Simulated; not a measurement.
Functionals compared on CH3 on the 1x1 (111) surface of fcc Cu, one in a 2x2 cell, started at the site 'top Cu', in the program (plane waves, PAW). The structure was relaxed with PBE; the other rows are single points on it, each with its references at the same level. Cutoff 420 eV.

Slab: 20 atoms, 6.2 Å thick at the start under the adsorbate (thin: gaps and levels are the slab's own); k 6x6x1, smearing 0.1 eV, dipole-corrected; 8 atoms held, the rest relaxed; held to the start's symmetry, so lower structures may exist; spin-polarised, no spin-orbit, no U, no dispersion correction. The starting moment vanished. At the end it is bonded to Cu. In PBE this state lies 0.09 eV over the lowest of the starts that converged ('hollow Cu-Cu-Cu over Cu at depth 4.1 Å'). These notes are the PBE run's. Adsorption energies are against CH4(g) − ½ H2(g). A negative adsorption energy means that the adsorbate is more stable on the surface than in its reference.

```csv
functional,adsorption energy (eV),work function of the top face (eV),change of the work function (eV),magnetic moment of the cell (μB),rough cost of the single point
PBE,1.24,4.58,-0.19,0.00,–
RPBE,1.37,4.49,-0.11,0.00,about 4 core-minutes (a rough figure)
```

The program is an electronic-structure code.
